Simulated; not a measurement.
Output of an unnamed-code run (abridged):

```
WARN dft: RAYON_NUM_THREADS=1 ignored (pool sized by the plan → 1); use --threads N
basis.fft_grid_basis auto: the FFT boxes are laid along the combinations [[1, -1, 0], [0, 1, 0], [0, 0, 1]] of the cell's own vectors, 2.910, 6.074 and 5.621 Å …
Pseudopotentials: kind: paw
Pseudopotential: O, paw, valence charge 6
Pseudopotential: Al, paw, valence charge 3
Crystal: 10 atoms, lattice volume = 93.686 Å³
Basis set: ecut = 500 eV, 2385 PW (Γ), FFT grids on a1−a2, a2, a3, exchange–correlation on 96×180×180 points (64 copies of the dense FFT grid, shifted against one another)
Bands: 34, of which v1, the nominal top of the filled ones, is band 24 counted from 1 (23 counted from 0)
Symmetry: 4 space group operations
Space group: C2/m (ITA 12), of the structure as read, at distance tolerance 4.5e-5 Å
k-points: 56 of 196
PAW frozen core: O, regenerated for the run's functional
PAW frozen core: Al, regenerated for the run's functional
Initial density: superposition of atomic densities (neutral atoms: chi_scale 0, normalization atom), corrected by the library's trained network
Initial wavefunctions: pseudopotential atomic-orbital guess
Eigensolver: davidson
Functional: x = r2scan, c = r2scan; τ floored in thin density (d = 2e-4 eV/Å³)
SCF iter   1: F=—  HF=-5589.492438 eV  |F-HF|=—  |Δ(HF+E_count)|=         —  Δρ=8.27e-3  dr2=6.51e-2  dr2_τ=6.37e-1  ethr=1.77e-3  ⟨swp⟩=8.0  Hψ=10326  notcnv=0  defer=17
all-band conjugate gradients solve this SCF's bands
preconditioner: auto → Resta (q_TF=auto, 2.441 Å⁻¹)
SCF iter   2: F=—  HF=-5589.890184 eV  |F-HF|=—  |Δ(HF+E_count)|=   3.98e-1  S|Δr|=    0.00e0  Δρ=5.33e-3  dr2=1.91e-2  dr2_τ=1.37e-3  ethr=1.36e-4  ⟨swp⟩=2.0  Hψ=4058  notcnv=0  defer=198
SCF iter   3: F=—  HF=-5589.886819 eV  |F-HF|=—  |Δ(HF+E_count)|=   3.37e-3  S|Δr|=    0.00e0  Δρ=8.11e-4  dr2=3.69e-4  dr2_τ=9.89e-5  ethr=3.98e-5  ⟨swp⟩=2.7  Hψ=3062  notcnv=0  defer=198
SCF iter   4: F=—  HF=-5589.886849 eV  |F-HF|=—  |Δ(HF+E_count)|=   3.05e-5  S|Δr|=    0.00e0  Δρ=3.84e-4  dr2=1.18e-4  dr2_τ=1.50e-5  ethr=7.68e-7  ⟨swp⟩=2.0  Hψ=2911  notcnv=0  defer=198
SCF iter   5: F=—  HF=-5589.886822 eV  |F-HF|=—  |Δ(HF+E_count)|=   2.76e-5  S|Δr|=    0.00e0  Δρ=1.15e-4  dr2=9.89e-6  dr2_τ=1.52e-6  ethr=2.47e-7  ⟨swp⟩=2.0  Hψ=2845  notcnv=0  defer=198
SCF iter   6: F=—  HF=-5589.886820 eV  |F-HF|=—  |Δ(HF+E_count)|=   1.25e-6  S|Δr|=    0.00e0  Δρ=3.96e-5  dr2=1.28e-6  dr2_τ=7.44e-8  ethr=2.06e-8  ⟨swp⟩=2.1  Hψ=2779  notcnv=0  defer=198
SCF iter   7: F=-5589.886820 eV  HF=-5589.886820 eV  |F-HF|=3.24e-8  |Δ(HF+E_count)|=   8.14e-8  S|Δr|=    0.00e0  Δρ=9.01e-6  dr2=6.26e-8  dr2_τ=6.37e-9  ethr=2.08e-10  ⟨swp⟩=10.1  Hψ=10127  notcnv=0
SCF 1 converged in 7 iterations: F = -5589.886820 eV  dr2 = 6.26e-8
SCF converged after 7 iterations
Stability not checked (fill_not_monotonic)
Free energy (F): -5589.886820 eV
Harris-Foulkes:  -5589.886820 eV  (|F-HF|=3.24e-8)
Internal energy: -5589.886820 eV  (E = F + TS)
E sigma→0 (E₀):  -5589.886820 eV
Fermi energy:    9.300710 eV
Step filling:    the computed levels leave a gap of 5.5922 eV = 41.1 smearing widths
--- Per-component energies (eV) ---
  E_band       = -19.586650
  E_kinetic    = 1187.098272
  E_local      = -2169.407233  (includes V_loc(G=0)·N_el)
  E_nonlocal   = 320.553400
  E_hartree    = 805.978968
  E_xc         = -598.913330
  E_vxc        = -775.751268  (∫ρ·V_xc dr)
  E_paw        = -2857.337954  (= ΣΔE_a)
  E_vpaw       = -241.474390  (= ΣTr[D̂ρ^β])
  E_aug_tail   = 0.006406  (compensation charges beyond the density's cutoff)
  E_vtau       = 47.440561  (kinetic-family band-sum trace: ∫τ·v_τ [+ j·A + Jᵃ·Aᵃ] dr)
  E_ewald      = -2277.433272
  E_core_change = -0.432078  (= ΣΔE_core)
  E_smearing   = 0.000000  (= −TS)
  E_closure    = -0.000000  (closes the sum)
  Σ components = -5589.886820   (vs F -5589.886820, Δ=0.00e0)
--- Forces (eV/Å), atoms counted from 1 ---
  atom   1  O      0.11173345     0.00000000    -1.88969031
  atom   2  O     -0.11173345     0.00000000     1.88969031
  atom   3  O     -0.62437877     0.00000000    -0.95671784
  atom   4  O      0.62437877     0.00000000     0.95671784
  atom   5  O     -1.28358956     0.00000000     0.71982475
  atom   6  O      1.28358956     0.00000000    -0.71982475
  atom   7  Al    -1.88932096     0.00000000     1.21493276
  atom   8  Al     1.88932096     0.00000000    -1.21493276
  atom   9  Al    -0.76481450     0.00000000    -1.34276908
  atom  10  Al     0.76481450     0.00000000     1.34276908
  max |Σ_I F_I| component: 3.33e-16 eV/Å
--- Stress (GPa, compression-positive) ---
        2.220027       0.000000      -8.592157
        0.000000      -2.199470       0.000000
       -8.592641       0.000000       4.031576
  P = ⅓ Tr σ = 1.3507 GPa (13.507 kbar)
  The stress holds the Pulay correction. Without it, at fixed plane waves, as pw.x and ABINIT print it: P = 1.2747 GPa
--- Band table (eV; the first three rows and the last of 56) ---
  k-point 0: bands = ["-13.5293", "-12.2229", "-12.0012", "-11.6625", "-11.5391", "-11.4697", "-0.2755", "0.5407", "1.3585", "1.9233", "2.5271", "3.5689", "3.6542", "3.9377", "4.0023", "4.2580", "4.4810", "4.6221", "4.6538", "4.9463", "5.5548", [...]
  k-point 1: bands = ["-13.2869", "-12.6149", "-12.1013", "-11.6551", "-11.4333", "-11.3744", "0.1808", "0.8113", "1.1577", "1.9672", "2.9390", "3.2880", "3.6675", "3.8420", "4.0044", "4.0863", "4.2511", "4.3900", "4.7559", "4.9473", "5.0879", [...]
  k-point 2: bands = ["-13.3257", "-12.5435", "-12.0052", "-11.7954", "-11.5007", "-11.3004", "0.3175", "0.7939", "1.3001", "1.6443", "2.9050", "3.3953", "3.7673", "3.7697", "3.8926", "3.9041", "4.1362", "4.5061", "4.7257", "5.0793", "5.2516", [...]
  k-point 55: bands = ["-13.0536", "-12.6802", "-12.3165", "-12.0200", "-11.2645", "-11.1399", "0.5577", "0.7758", "1.3548", "2.0557", "2.6136", "2.7982", "3.5214", "3.5331", "3.9075", "4.1796", "4.3959", "4.5569", "4.7521", "5.0377", "5.1874", [...]
```

The structure:

```xyz
10
Lattice="5.8975 -1.4550 0.0000 5.8975 1.4550 0.0000 -1.3398 0.0000 5.4590" Properties=species:S:1:pos:R:3 pbc="T T T"
O      1.7543     0.0000     0.6701
O      8.7008     0.0000     4.7888
O      5.4230     0.0000     1.4263
O      5.0322     0.0000     4.0327
O      9.2016     0.0000     2.3945
O      1.2536     0.0000     3.0645
Al     0.1309     0.0000     4.3366
Al    10.3242     0.0000     1.1224
Al     3.2350     0.0000     3.7524
Al     7.2202     0.0000     1.7065
```

### Question
Reconstruct the input of this run.

### Answer
Other spellings and defaults could give the same log, and not every line can be read from it. The input that was run (DFT, r2SCAN, plane waves, default PAW files made with PBE):

Unnamed-code input:
```yaml
# Al2O3
crystal:
  lattice:
    - [5.897500, -1.455000, 0.000000]
    - [5.897500, 1.455000, 0.000000]
    - [-1.339844, 0.000000, 5.458980]
  atoms:
    - { symbol: O, position: [0.162680, 0.162680, 0.122760] }
    - { symbol: O, position: [0.837320, 0.837320, 0.877240] }
    - { symbol: O, position: [0.489450, 0.489450, 0.261270] }
    - { symbol: O, position: [0.510550, 0.510550, 0.738730] }
    - { symbol: O, position: [0.829950, 0.829950, 0.438630] }
    - { symbol: O, position: [0.170050, 0.170050, 0.561370] }
    - { symbol: Al, position: [0.101340, 0.101340, 0.794400] }
    - { symbol: Al, position: [0.898660, 0.898660, 0.205600] }
    - { symbol: Al, position: [0.352350, 0.352350, 0.687390] }
    - { symbol: Al, position: [0.647650, 0.647650, 0.312610] }
basis:
  ecutwfc: 500.0
kpoints:
  mp_grid:
    grid: [7, 7, 4]
    shift: [0.5, 0.5, 0.5]
hamiltonian:
  xc: r2scan
  pseudopotentials:
    kind: paw
scf:
  occupations:
    method: cold
    width: 0.136
output:
  forces: true
  eigenvalues: true
  stress: true
```

The starting cell comes from a database of published, mostly measured structures (it also holds non-ambient and calculated ones), without a prior relaxation at this level. Forces in this geometry exceed 1 eV/Å. The unnamed code's pressure includes its estimate of the finite-basis (Pulay) stress. The shifted mesh does not hold Γ, so a gap read on it misses any band edge there.

The unnamed code is a first-principles code.
